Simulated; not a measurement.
Phonon-limited resistivity of PtAl2 (Fm-3m) against temperature in μΩ·cm, PBEsol, DFPT electron-phonon coupling, linearised Boltzmann equation, harmonic crystal at a fixed cell.

```tsv
T	ρ
50 K	0.41
77 K	0.94
100 K	1.48
150 K	___
200 K	4.2
250 K	5.5
273 K	___
300 K	6.8
350 K	8.1
400 K	9.4
500 K	___
600 K	14.4
```

Complete the blanks.


- 150 K, ρ: 2.8
- 273 K, ρ: 6.1
- 500 K, ρ: 11.9

A metal at this level (no band gap). Only scattering by harmonic phonons is included (no impurities, grain boundaries, electron-electron scattering or thermal expansion). Spin-orbit coupling is left out, which matters with elements this heavy. Halving the electron mesh (24x24x24) moves the resistivity by up to 3 %. Smearing 0.20 eV; phonons on a 4x4x4 q mesh, which this run doesn't test and which matters most at low temperature.
